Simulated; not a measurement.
# Band offsets of partners grown on GaAs (11-20), wurtzite type

Each partner is strained to GaAs; offsets are the partner's edge less that of GaAs.

Plane-wave PAW runs of the program at 420 eV without spin–orbit coupling: superlattices relaxed at PBE give the line-up of the potential, and HSE06 the edges of the strained bulks, on coarser meshes and at the points of PBE's edges. Conduction edges are the lowest valleys, and lattices are PBE's, which mostly lie over measured ones. Materials are held in the type named, stable or not.

The rows are some of the partners computed. Left out are junctions whose potential tilts or whose layers aren't bulk-like in the middle, (001) pairs without a common atom, and valence offsets over 3.5 eV, where the line-up is doubtful.

| partner | valence offset (eV) | conduction offset (eV) | alignment |
|---|---|---|---|
| AlAs | -0.46 | +0.86 | straddling |
| CdS | [?] | [?] | [?] |
| GaP | [?] | [?] | [?] |
| InP | [?] | [?] | [?] |
| MgSe | -1.82 | +0.70 | straddling |
| ZnS | -1.36 | +0.15 | straddling |

Question: What belongs in the gaps?

Answer: 
- CdS, valence offset (eV): -1.38
- CdS, conduction offset (eV): -0.28
- CdS, alignment: staggered or broken
- GaP, valence offset (eV): -0.22
- GaP, conduction offset (eV): +0.32
- GaP, alignment: straddling
- InP, valence offset (eV): -0.21
- InP, conduction offset (eV): +0.19
- InP, alignment: straddling
